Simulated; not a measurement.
KCdF₃ (Pm-3m), PBEsol, rigid bands: N_v = 4.54e20 cm⁻³ at 300 K and a hole conductivity mass of 1.03 mₑ.

**Question.** For 1e16 holes per cm³ at 300 K, place the Fermi level, estimate the Seebeck coefficient of a parabolic band with constant τ, and give mobility and conductivity for τ = 5 fs.

**Answer.** The level lies k_BT ln(N_v/p) = 0.277 eV above the valence-band maximum. S ≈ +(k_B/e)[ln(N_v/p) + 5/2] = 1139 μV/K, against 1092 μV/K from the full bands (mean over directions). μ = eτ/m = 8.54 cm²/(V·s) and σ = peμ = 0.0137 S/cm. τ is assumed, not computed.

Band transport and this doping are assumed; polarons and phonon drag are left out. Spin-orbit coupling is left out; where it splits the top of the valence band, N_v and the p-type Seebeck coefficient come out somewhat high without it.

The cell is the ideal cubic perovskite, KCdF₃'s high-temperature phase. At 300 K the real crystal is orthorhombic with tilted octahedra, so these values describe the cubic structure only.
